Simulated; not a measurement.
## Al: point defects

The parent structure is an 8-atom supercell of Al in the fcc (Cu type) structure (space group Fm-3m, No. 225) at its relaxed geometry.

```
Al
1.0
    0.00000     3.99201     3.99201
    3.99201     0.00000     3.99201
    3.99201     3.99201     0.00000
Al
8
Direct
  0.00000   0.00000   0.00000
  0.00000   0.00000   0.50000
  0.00000   0.50000   0.00000
  0.00000   0.50000   0.50000
  0.50000   0.00000   0.00000
  0.50000   0.00000   0.50000
  0.50000   0.50000   0.00000
  0.50000   0.50000   0.50000
```

One neutral defect a cell, atoms relaxed at fixed cell.

Method: r2SCAN (plane waves to 500 eV, PAW, no spin-orbit coupling).

```json
[
 {"variant": "perfect supercell", "pressure": "-0.3 GPa", "largest displacement of a host atom from its site in the perfect cell": "–"},
 {"variant": "In on a Al site", "pressure": "7.2 GPa", "largest displacement of a host atom from its site in the perfect cell": "0.00 Å"},
 {"variant": "Al vacancy", "pressure": "…", "largest displacement of a host atom from its site in the perfect cell": "0.00 Å"},
 {"variant": "Zn on a Al site", "pressure": "…", "largest displacement of a host atom from its site in the perfect cell": "0.00 Å"},
 {"variant": "Li interstitial (started 2.00 Å from the nearest host atom)", "pressure": "14.5 GPa", "largest displacement of a host atom from its site in the perfect cell": "0.15 Å"},
 {"variant": "Y on a Al site, symmetric start", "pressure": "11.9 GPa", "largest displacement of a host atom from its site in the perfect cell": "0.00 Å"}
]
```

Some entries are withheld; estimate them.


- Al vacancy, pressure: -1.9 GPa
- Zn on a Al site, pressure: -0.9 GPa

The cell is small, so the values are those of an ordered compound at a high defect concentration; dilute-limit values will differ. With a vacancy or a substituted atom, every atom of this cell sits on an inversion centre, so the displacements of 0.00 Å follow from symmetry and don't show that the neighbours of an isolated defect stay in place. The perfect supercell's -0.3 GPa comes from a k-mesh coarser than the one on which the parent was relaxed; compare the defects' pressures with it, not with zero. Defects with a symmetric start kept the site's symmetry and may sit on a saddle; the others started slightly shaken. The final runs are not spin-polarised.

The program is an electronic-structure code.
